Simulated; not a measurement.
**Rh, response to strain**

Start from Rh in the fcc (Cu type) structure (space group Fm-3m, No. 225; relaxed with 0.1 eV smearing).

```xyz
1
Lattice="0.0000 1.9161 1.9161 1.9161 0.0000 1.9161 1.9161 1.9161 0.0000" Properties=species:S:1:pos:R:3 pbc="T T T"
Rh     0.0000     0.0000     0.0000
```

Cartesian axes are those of the cell as printed.

Strains are applied to the cell and any free atomic positions relax; under biaxial strain the out-of-plane vector relaxes too; under stress the whole cell relaxes.

Method: PBE (PAW, scalar-relativistic without spin-orbit coupling), earlier PAW set.

Notes on the quantities. energy relative to the base: free energy F.

```tsv
variant	energy relative to the base	volume per atom	space group
base	0 meV/atom	14.07 Å³	Fm-3m (No. 225)
biaxial strain −2.52 %, plane normal [001], relaxed out of plane	+26 meV/atom	13.67 Å³	I4/mmm (No. 139)
biaxial strain −2.33 %, plane normal [001], relaxed out of plane	+22 meV/atom	13.70 Å³	I4/mmm (No. 139)
biaxial strain +0.69 %, plane normal [001], relaxed out of plane	+1.7 meV/atom	14.18 Å³	I4/mmm (No. 139)
biaxial strain +3.58 %, plane normal [110], relaxed out of plane	___	___	Immm (No. 71)
uniaxial strain ε_yy = −3.77 %	+27 meV/atom	13.54 Å³	I4/mmm (No. 139)
uniaxial strain ε_zz = −2.57 %	+12 meV/atom	13.71 Å³	I4/mmm (No. 139)
uniaxial stress, 0.5 GPa compression along z	0.0 meV/atom	14.06 Å³	I4/mmm (No. 139)
uniaxial stress, 8 GPa compression along z	+9.4 meV/atom	13.94 Å³	I4/mmm (No. 139)
uniaxial stress, 2 GPa tension along z	+0.6 meV/atom	14.11 Å³	I4/mmm (No. 139)
```

Some entries are withheld; estimate them.


- biaxial strain +3.58 %, plane normal [110], relaxed out of plane, energy relative to the base: +54 meV/atom
- biaxial strain +3.58 %, plane normal [110], relaxed out of plane, volume per atom: 14.82 Å³

A biaxial case was relaxed in a doubled cell and then solved in the primitive one. Stability under load was not tested beyond the relaxation. The final runs are not spin-polarised. Rh lies near a magnetic instability that expansion can trigger; it was not tested.
